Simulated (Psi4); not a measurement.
Psi4 1.11, B3LYP/def2-svpd: Mo(S)2(Cl)(OMe) (C[O][Mo](=[S])(=[S])[Cl]), 9 atoms. The geometry is a generated start, not checked to be a minimum at this level.

```
Item                                                 Result
--------------------------  -------------------------------
task                                                 energy
method                                                b3lyp
basis                                             def2-svpd
memory                                                 3 GB
maxiter                                                 100
keys of the molecule block                      symmetry c1
scf_type                                       df (default)
e_convergence                               1e-06 (default)
d_convergence                               1e-06 (default)
dft_radial_points                              75 (default)
dft_spherical_points                          302 (default)
effective core potentials   those of the basis set, past Kr
basis functions                                         182
grid points                                          193724
```

```xyz
9

Mo     0.4327     0.6596     1.1962
S      2.5829     0.7341     1.1418
S     -0.0795    -0.7367     2.7540
Cl    -0.2758     2.6114     1.8320
O     -0.1709     0.0429    -0.3155
C     -0.5486    -0.6808    -1.4315
H     -0.9616    -0.0091    -2.1950
H      0.3307    -1.2013    -1.8402
H     -1.3100    -1.4201    -1.1418
```

Charge 0 and multiplicity 1 are set for this test and not shown to be the ground state.

With the defaults (diis_max_vecs = 10, diis = true, scf_initial_accelerator = adiis, damping_percentage = 0, guess = auto, which took SAD, soscf = false) it converges in 12 SCF iterations. One run each on 2 threads, with these changes:
- diis_max_vecs = 6
- soscf = true
- guess = core
- scf_initial_accelerator = ediis
- diis_max_vecs = 20
- diis = false, scf_initial_accelerator = none, damping_percentage = 60
- damping_percentage = 20
- diis_max_vecs = 3
- scf_initial_accelerator = none

**Question.** Which runs fail or end elsewhere than the default run?

**Answer.** No convergence: diis_max_vecs = 3; diis = false, scf_initial_accelerator = none, damping_percentage = 60 (the run ends without SCF convergence in 100 iterations). The rest reach the solution of the defaults.

| setting | SCF iterations | JK calls | end |
|---|---|---|---|
| soscf = true | 10 | 41 | same solution |
| the defaults | 12 | 13 | same solution |
| scf_initial_accelerator = none | 12 | 13 | same solution |
| diis_max_vecs = 20 | 12 | 13 | same solution |
| scf_initial_accelerator = ediis | 12 | 13 | same solution |
| diis_max_vecs = 6 | 14 | 15 | same solution |
| guess = core | 17 | 17 | same solution |
| damping_percentage = 20 | 22 | 23 | same solution |
| diis_max_vecs = 3 | 100 | 101 | no convergence |
| diis = false, scf_initial_accelerator = none, damping_percentage = 60 | 100 | 101 | no convergence |

An SOSCF iteration holds several JK calls; a Hückel guess adds calls on atoms. 1 further run of the study ended by our limits or in an error and is left out.
